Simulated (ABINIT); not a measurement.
## One base run on BeO (P6_3mc, 12 atoms in the cell) and variants with one or more settings moved

Space group P6₃mc (No. 186); a = b = 2.717 Å, c = 13.333 Å, α = β = 90.00°, γ = 120.00°

```
atom  site  symmetry       x       y       z
----  ----  --------  ------  ------  ------
Be      2a       3m.  0.0000  0.0000  0.0000
Be      2b       3m.  0.3333  0.6667  0.3333
Be      2b       3m.  0.6667  0.3333  0.1665
O       2a       3m.  0.0000  0.0000  0.3746
O       2b       3m.  0.3333  0.6667  0.2079
O       2b       3m.  0.6667  0.3333  0.0415
```

Base run A: PBE, norm-conserving pseudopotentials (PseudoDojo nc-sr-05 PBE standard) run with ABINIT, self-consistent single point.

Its settings: pseudos = [Be.upf, O.upf]; ecut = 1197 eV; occopt = 7; tsmear = 0.00499791 Ha; ngkpt = 7 7 1; nshiftk = 1; shiftk = 0 0 0; potentials = PseudoDojo nc-sr-05 PBE standard; nband = 39; kptopt = 1; nstep = 50; tolvrs = 1e-11.

The starting cell was generated: these elements placed on a structure prototype, without a prior relaxation; it need not be a known phase or ordering of this composition. In the base run, with a pressure of about -3 GPa the cell is away from its equilibrium volume at this level.

ΔF is the free energy per atom less that of run A. A dash stands where there is no value to compare (another energy zero or no entropy term, no result, no spin, no clean gap, or a mesh too coarse for one). Total energies depend on the potentials, the functional and any Hubbard or dispersion term, so they are compared only between runs that share all of them.

Run A gave: pressure (GPa) -3.21; largest force (eV/Å) 0.080; gap on the mesh (eV) 7.324; k-points 8.

Runs:
- B: boxcutmin: default → 1.7321
- C: ngkpt: 7 7 1 → 3 3 1
- D: lattice scaled by 0.97
- E: ecut: 1197 eV → 599 eV
- F: nband: 39 → 32
- G: boxcutmin: default → 1.2
- H: npulayit: default → 20
- I: pseudos: [Be.upf, O.upf] → [Be.GGA_PBE-JTH.xml, O.GGA_PBE-JTH.xml]; ecut: 1197 eV → 653 eV; potentials: PseudoDojo nc-sr-05 PBE standard → JTH v2.0 PBE PAW; pawecutdg: default → 1306 eV; pawxcdev: default → 0
- J: nline: default → 12

Q: What does run C change against A?

A: The free energy goes up by 23.8 meV/atom, the pressure goes from -3.21 to -2.75 GPa, the largest force goes from 0.080 to 0.118 eV/Å and the gap on the mesh goes from 7.324 to 7.308 eV.

Q: What does run D change against A?

A: The free energy rises by 26.5 meV/atom, the pressure goes from -3.21 to 18.39 GPa, the largest force goes from 0.080 to 0.096 eV/Å and the gap on the mesh goes from 7.324 to 7.896 eV.

| run | ΔF (meV/atom) | pressure (GPa) | largest force (eV/Å) | gap on the mesh (eV) | k-points |
|---|---|---|---|---|---|
| A | 0.00 | -3.21 | 0.080 | 7.324 | 8 |
| B | -0.03 | -3.20 | 0.078 | 7.324 | 8 |
| C | 23.8 | -2.75 | 0.118 | 7.308 | 3 |
| D | 26.5 | 18.39 | 0.096 | 7.896 | 8 |
| E | 1984.1 | -182.74 | 0.059 | 7.259 | 8 |
| F | 0.00 | -3.21 | 0.080 | 7.324 | 8 |
| G | -26.4 | -0.47 | 0.355 | 7.331 | 8 |
| H | 0.00 | -3.21 | 0.080 | 7.324 | 8 |
| I | – | -3.92 | 0.076 | 7.270 | 8 |
| J | 0.00 | -3.21 | 0.080 | 7.324 | 8 |
